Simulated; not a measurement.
## Unnamed-code run on Cu3Pd (Pm-3m, 4 atoms in the cell): self-consistent single point

Method of the run: PBEsol, PAW files made with PBE (plane waves; the unnamed code).

The input file:

Unnamed-code input:
```yaml
# Cu3Pd
crystal:
  lattice:
    - [3.685883, 0.000000, 0.000000]
    - [0.000000, 3.685883, 0.000000]
    - [0.000000, 0.000000, 3.685883]
  atoms:
    - { symbol: Cu, position_ang: [0.000000, 1.842942, 1.842942] }
    - { symbol: Cu, position_ang: [1.842942, 0.000000, 1.842942] }
    - { symbol: Cu, position_ang: [1.842942, 1.842942, 0.000000] }
    - { symbol: Pd, position_ang: [0.000000, 0.000000, 0.000000] }
kpoints:
  mp_grid: { grid: [9, 9, 9] }
hamiltonian:
  xc: pbesol
  pseudopotentials: { paw: { folder: ./paw }, kind: paw }
scf:
  occupations: { method: fermi_dirac, width: 0.05 }
output:
  forces: true
  eigenvalues: true
  stress: true
```

Log, with long lists cut:

```
WARN basis.ecutwfc = 420 eV, the default
WARN dft: RAYON_NUM_THREADS=1 ignored (pool sized by the plan → 1); use --threads N
Pseudopotentials: kind: paw
Pseudopotential: Cu, paw, valence charge 19
Pseudopotential: Pd, paw, valence charge 18
Crystal: 4 atoms, lattice volume = 50.075 Å³
Basis set: ecut = 420 eV, 949 PW (Γ), exchange–correlation on 50×50×50 points (8 copies of the dense FFT grid, shifted against one another)
Bands: 45, of which v1, the nominal top of the filled ones, is band 38 counted from 1 (37 counted from 0)
Symmetry: 48 space group operations
Space group: Pm-3m (ITA 221), of the structure as read, at distance tolerance 3.7e-5 Å
k-points: 35 of 729
PAW frozen core: Cu, regenerated for the run's functional, and the local potential with it
PAW frozen core: Pd, regenerated for the run's functional, and the local potential with it
Initial density: superposition of atomic densities (chi_scale 0.1, normalization cell, long waves kept (reshape's long-wave potential 0.00 eV rms))
Initial wavefunctions: pseudopotential atomic-orbital guess
Eigensolver: davidson
Functional: x = pbesol(κ = 0.804, μ = 0.12345679012345678), c = pbesol(β = 0.046)
SCF iter   1: F=—  HF=-26680.213906 eV  |F-HF|=—  |Δ(HF+E_count)|=         —  Δρ=2.56e-1  dr2=4.53e1  ethr=3.10e-3  ⟨swp⟩=5.1  Hψ=4980  notcnv=0  defer=1
all-band conjugate gradients solve this SCF's bands
preconditioner: auto → Kerker (q_TF=auto, 2.918 Å⁻¹)
SCF iter   2: F=—  HF=-26675.091820 eV  |F-HF|=—  |Δ(HF+E_count)|=    5.12e0  Δρ=1.20e-1  dr2=1.21e1  ethr=3.10e-3  ⟨swp⟩=2.1  Hψ=3270  notcnv=0  defer=59
SCF iter   3: F=—  HF=-26673.675862 eV  |F-HF|=—  |Δ(HF+E_count)|=    1.42e0  Δρ=5.66e-2  dr2=9.40e-1  ethr=3.10e-3  ⟨swp⟩=2.3  Hψ=2661  notcnv=0  defer=60
SCF iter   4: F=—  HF=-26673.432732 eV  |F-HF|=—  |Δ(HF+E_count)|=   2.43e-1  Δρ=1.38e-2  dr2=1.25e-1  ethr=1.25e-3  ⟨swp⟩=2.0  Hψ=2609  notcnv=0  defer=63
SCF iter   5: F=—  HF=-26673.413112 eV  |F-HF|=—  |Δ(HF+E_count)|=   1.96e-2  Δρ=3.97e-3  dr2=2.03e-2  ethr=1.66e-4  ⟨swp⟩=2.0  Hψ=2878  notcnv=0  defer=63
SCF iter   6: F=—  HF=-26673.407236 eV  |F-HF|=—  |Δ(HF+E_count)|=   5.88e-3  Δρ=1.83e-3  dr2=2.07e-3  ethr=2.71e-5  ⟨swp⟩=2.0  Hψ=2426  notcnv=0  defer=63
SCF iter   7: F=—  HF=-26673.406707 eV  |F-HF|=—  |Δ(HF+E_count)|=   5.29e-4  Δρ=5.88e-4  dr2=2.60e-4  ethr=2.76e-6  ⟨swp⟩=2.4  Hψ=2400  notcnv=0  defer=63
SCF iter   8: F=—  HF=-26673.406640 eV  |F-HF|=—  |Δ(HF+E_count)|=   6.71e-5  Δρ=2.13e-4  dr2=2.07e-5  ethr=3.47e-7  ⟨swp⟩=2.1  Hψ=2260  notcnv=0  defer=63
SCF iter   9: F=—  HF=-26673.406647 eV  |F-HF|=—  |Δ(HF+E_count)|=   6.51e-6  Δρ=7.27e-5  dr2=2.60e-6  ethr=2.76e-8  ⟨swp⟩=2.1  Hψ=2224  notcnv=0  defer=63
SCF iter  10: F=—  HF=-26673.406666 eV  |F-HF|=—  |Δ(HF+E_count)|=   1.91e-5  Δρ=2.14e-5  dr2=2.65e-7  ethr=3.46e-9  ⟨swp⟩=2.1  Hψ=2354  notcnv=0  defer=63
SCF iter  11: F=-26673.406666 eV  HF=-26673.406666 eV  |F-HF|=2.90e-9  |Δ(HF+E_count)|=   4.16e-8  Δρ=3.77e-6  dr2=6.09e-9  ethr=1.33e-10  ⟨swp⟩=8.6  Hψ=5752  notcnv=0
SCF 1 converged in 11 iterations: F = -26673.406666 eV  dr2 = 6.09e-9
SCF converged after 11 iterations
Free energy (F): -26673.406666 eV
Harris-Foulkes:  -26673.406666 eV  (|F-HF|=2.90e-9)
Internal energy: -26673.394312 eV  (E = F + TS)
E sigma→0 (E₀):  -26673.400489 eV
Entropy (-TS):   -0.012354 eV (-3.089 meV/atom)
Fermi energy:    17.052137 eV
--- Per-component energies (eV) ---
  E_band       = -1224.993632
  E_kinetic    = 1234.716464
  E_local      = -15450.270711  (includes V_loc(G=0)·N_el)
  E_nonlocal   = 3049.413036
  E_hartree    = 6515.663071
  E_xc         = -343.790444
  E_vxc        = -441.898561  (∫ρ·V_xc dr)
  E_paw        = -9082.591076  (= ΣΔE_a)
  E_vpaw       = -2648.288115  (= ΣTr[D̂ρ^β])
  E_aug_tail   = 0.003524  (compensation charges beyond the density's cutoff)
  E_ewald      = -12597.459309
  E_core_change = 0.921133  (= ΣΔE_core)
  E_smearing   = -0.012354  (= −TS)
  E_closure    = -0.000000  (closes the sum)
  Σ components = -26673.406666   (vs F -26673.406666, Δ=0.00e0)
--- Forces (eV/Å), atoms counted from 1 ---
  atom   1  Cu     0.00000000    -0.00000000    -0.00000000
   [... zero for the other atoms too ...]
  max |Σ_I F_I| component: 9.53e-28 eV/Å
--- Stress (GPa, compression-positive) ---
       -4.227230       0.000000       0.000000
        0.000000      -4.227230       0.000000
       -0.000000       0.000000      -4.227230
  P = ⅓ Tr σ = -4.2272 GPa (-42.272 kbar)
  The stress holds the Pulay correction. Without it, at fixed plane waves, as pw.x and ABINIT print it: P = -4.3221 GPa
--- Band table (eV; the first three rows and the last of 35) ---
  k-point 0: bands = ["-94.7964", "-94.7855", "-94.7855", "-67.0923", "-52.3591", "-52.3591", "-52.3591", "-52.3014", "-52.3014", "-52.3014", "-52.2922", "-52.2922", "-52.2922", "-32.8440", "-32.8440", "-32.8440", "8.3459", "11.8811", "11.8811", [...]
  k-point 1: bands = ["-94.7962", "-94.7859", "-94.7856", "-67.0923", "-52.3583", "-52.3583", "-52.3577", "-52.3016", "-52.3016", "-52.3014", "-52.2938", "-52.2928", "-52.2928", "-32.8449", "-32.8440", "-32.8440", "8.4959", "11.9411", "11.9530", [...]
  k-point 2: bands = ["-94.7954", "-94.7867", "-94.7856", "-67.0923", "-52.3561", "-52.3561", "-52.3535", "-52.3025", "-52.3025", "-52.3016", "-52.2981", "-52.2941", "-52.2941", "-32.8472", "-32.8440", "-32.8440", "8.9369", "12.0537", "12.1501", [...]
  k-point 34: bands = ["-94.7894", "-94.7891", "-94.7891", "-67.0918", "-52.3897", "-52.3299", "-52.3298", "-52.3298", "-52.3185", "-52.3185", "-52.2818", "-52.2818", "-52.2817", "-32.8496", "-32.8495", "-32.8495", "11.7314", "11.7992", "11.7992", [...]
```

The run converged in 11 iterations.

The starting cell comes from a database of computed structures (which also holds hypothetical and non-ambient phases and stackings), without a prior relaxation at this level. Its lattice was rescaled by a random factor within 2.5 % of one. Spin polarisation is off. With a pressure of about -4 GPa the cell is away from its equilibrium volume at this level. The unnamed code's pressure includes its estimate of the finite-basis (Pulay) stress.
